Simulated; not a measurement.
## BN: response to strain

Consider BN in the zinc blende structure (space group F-43m, No. 216).

```xyz
2
Lattice="0.0000 1.8049 1.8049 1.8049 0.0000 1.8049 1.8049 1.8049 0.0000" Properties=species:S:1:pos:R:3 pbc="T T T"
B      0.0000     0.0000     0.0000
N      0.9024     0.9024     0.9024
```

Cartesian axes are those of the cell as printed.

Strains are applied to the cell and any free atomic positions relax.

Calculations: r2SCAN (PAW, spin-orbit coupling left out).

Candidates:
(a) uniaxial strain ε_zz = −1.00 %
(b) uniaxial strain ε_zz = −2.50 %
(c) uniaxial strain ε_zz = −0.50 %
(d) uniaxial strain ε_zz = −3.00 %

Notes on the quantities. energy relative to the base: free energy F.

Problem. Order them by energy relative to the base, lowest first.

Solution. (c) uniaxial strain ε_zz = −0.50 % (+0.4 meV/atom), (a) uniaxial strain ε_zz = −1.00 % (+1.5 meV/atom), (b) uniaxial strain ε_zz = −2.50 % (+9.6 meV/atom), (d) uniaxial strain ε_zz = −3.00 % (+14 meV/atom)

No phonon test of stability was made.
